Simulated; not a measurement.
**RuIn3 (P4₂/mnm, No. 136, 16 atoms in the cell; start mp-607450)**

Level of theory: PBEsol (PAW).

Settings: plane-wave cutoff 520 eV, 6×6×6 k mesh, Fermi–Dirac smearing 0.01 eV, no spin polarisation, scalar-relativistic PAW data made under PBE.

Cell (relaxed with PBEsol):

In3Ru has the tetragonal space group P4₂/mnm (No. 136), Pearson symbol tP16. Cell: a = 6.983 Å, b = 6.983 Å, c = 7.233 Å, α = 90.00°, β = 90.00°, γ = 90.00°. In1 on 8j sees 3 Ru at 2.669–2.764 Å and 5 In at 3.086–3.250 Å and 1 In at 3.434 Å and 5 In at 3.734–3.800 Å. In2 on 4c has 2 Ru at 2.645 Å and 8 In at 3.146–3.250 Å and 2 In at 3.617 Å. Ru on 4f has 8 In at 2.645–2.764 Å and 1 Ru at 3.040 Å. (Neighbours: up to the widest gap in distance over summed covalent radii, below 1.35, at either atom.)

For RuIn3 (P4₂/mnm, No. 136, 16 atoms in the cell; start mp-607450), the band gap is 0.18 eV. The smallest direct gap on the k points sampled comes out as 0.60 eV and the direct gap at Γ is 1.00 eV.

Spin–orbit coupling is not included.

Static lattice: no zero-point or thermal effects.

The result took around 10 core-minutes (rough).

A start named mp-… is a Materials Project structure, which need not be a measured phase.

The program is a code for electronic structure.
